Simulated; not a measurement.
The parent structure is BeTe in the zinc blende structure (space group F-43m, No. 216; a = 5.664 Å). Axes: x, y, z lie along the cube axes.

Modification: biaxial strain −0.83 %, plane normal [111], relaxed out of plane (Cartesian); in-plane vectors clamped, the third vector and the atoms free.

Computed with an electronic-structure code, PBE, PAW, cutoff 420 eV, no SOC.

Give the band edges at the high-symmetry points of the new zone, measured from its valence-band maximum.


```csv
point,valence edge (eV),conduction edge (eV)
Γ,0.00,3.49
T,-1.10,3.14
H₂,-3.21,5.24
H₀,-3.21,5.24
L,-1.15,3.02
S₀,-2.28,2.65
S₂,-2.28,2.65
F,-2.61,1.96
```

The gap is 1.96 eV, indirect, Γ → F.

With Te present, leaving out spin-orbit coupling can change the band edges. Whether these cells are dynamically stable was not tested. k-point labels follow each cell's own Brillouin zone.
